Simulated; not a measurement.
Start of a relaxation of tetragonal HfO2 with two Y and one O vacancy, 48 sites, prepared with a machine-learned potential:

```
CELL_PARAMETERS angstrom
      7.20873     7.20873     0.00000
     -7.20873     7.20873     0.00000
      0.00000     0.00000     5.26406
ATOMIC_POSITIONS crystal
  Y  0.24602 0.49602 0.51481
  Y  0.50398 0.75398 0.51481
  Hf 0.24385 0.00442 0.50021
  Hf 0.50615 0.24558 0.50021
  Hf 0.75442 0.49385 0.50021
  Hf 0.99558 0.75615 0.50021
  Hf 0.74969 0.99969 0.49550
  Hf 0.00031 0.25031 0.49550
  Hf 0.00579 0.50343 0.00591
  Hf 0.23708 0.76292 0.97250
  Hf 0.99586 0.00414 0.00736
  Hf 0.25343 0.25579 0.00591
  Hf 0.51292 0.48708 0.97250
  Hf 0.74421 0.74657 0.00591
  Hf 0.49657 0.99421 0.00591
  Hf 0.75414 0.24586 0.00736
  O  0.11727 0.36727 0.28857
  O  0.12454 0.87546 0.29412
  O  0.37500 0.12500 0.31352
  O  0.62546 0.37454 0.29412
  O  0.87500 0.62500 0.31352
  O  0.63273 0.88273 0.28857
  O  0.87500 0.12500 0.30012
  O  0.12999 0.37999 0.80492
  O  0.37500 0.62500 0.83514
  O  0.11211 0.88789 0.78773
  O  0.37500 0.12500 0.82090
  O  0.63789 0.36211 0.78773
  O  0.87500 0.62500 0.82090
  O  0.62001 0.87001 0.80492
  O  0.87500 0.12500 0.80022
  O  0.13974 0.62423 0.19786
  O  0.37577 0.86026 0.19786
  O  0.12784 0.12195 0.18707
  O  0.37423 0.38974 0.19786
  O  0.61026 0.62577 0.19786
  O  0.87805 0.87215 0.18707
  O  0.62215 0.12806 0.18707
  O  0.87194 0.37785 0.18707
  O  0.11822 0.64140 0.70983
  O  0.35860 0.88178 0.70983
  O  0.12816 0.13470 0.68860
  O  0.39140 0.36822 0.70983
  O  0.63178 0.60860 0.70983
  O  0.86530 0.87184 0.68860
  O  0.62184 0.11530 0.68860
  O  0.88470 0.37816 0.68860
```

Level of theory: PBE (plane waves to 420 eV, PAW). No spin–orbit coupling. Its k-point mesh 2×2×4, Fermi–Dirac width 0.01 eV.

Held fixed: nothing of the cell; free forces relaxed under 0.03 eV/Å.

Task: What does it relax into, and how much energy is released?

Result: The energy falls by 0.223 eV, and the end has space group Cmm2, which the start had and the run cannot lower.

```
CELL_PARAMETERS angstrom
      7.36075     7.13634     0.00000
     -7.36075     7.13634     0.00000
      0.00000     0.00000     5.28673
ATOMIC_POSITIONS crystal
  Y  0.24439 0.49439 0.51301
  Y  0.50561 0.75561 0.51301
  Hf 0.24253 0.00652 0.50527
  Hf 0.50747 0.24348 0.50527
  Hf 0.75652 0.49253 0.50527
  Hf 0.99348 0.75747 0.50527
  Hf 0.74902 0.99902 0.50192
  Hf 0.00098 0.25098 0.50192
  Hf 0.00653 0.50386 0.00186
  Hf 0.23963 0.76037 0.96513
  Hf 0.99671 0.00329 0.00689
  Hf 0.25386 0.25653 0.00186
  Hf 0.51037 0.48963 0.96513
  Hf 0.74347 0.74614 0.00186
  Hf 0.49614 0.99347 0.00186
  Hf 0.75329 0.24671 0.00689
  O  0.11609 0.36609 0.28552
  O  0.12631 0.87369 0.29743
  O  0.37500 0.12500 0.31278
  O  0.62369 0.37631 0.29743
  O  0.87500 0.62500 0.31278
  O  0.63391 0.88391 0.28552
  O  0.87500 0.12500 0.30610
  O  0.12913 0.37913 0.80337
  O  0.37500 0.62500 0.81312
  O  0.11383 0.88617 0.79266
  O  0.37500 0.12500 0.82191
  O  0.63617 0.36383 0.79266
  O  0.87500 0.62500 0.82191
  O  0.62087 0.87087 0.80337
  O  0.87500 0.12500 0.81042
  O  0.14669 0.62095 0.19225
  O  0.37905 0.85331 0.19225
  O  0.12918 0.12097 0.19366
  O  0.37095 0.39669 0.19225
  O  0.60331 0.62905 0.19225
  O  0.87903 0.87082 0.19366
  O  0.62082 0.12903 0.19366
  O  0.87097 0.37918 0.19366
  O  0.11672 0.63840 0.70295
  O  0.36160 0.88328 0.70295
  O  0.12706 0.13414 0.69459
  O  0.38840 0.36672 0.70295
  O  0.63328 0.61160 0.70295
  O  0.86586 0.87294 0.69459
  O  0.62294 0.11586 0.69459
  O  0.88414 0.37706 0.69459
```
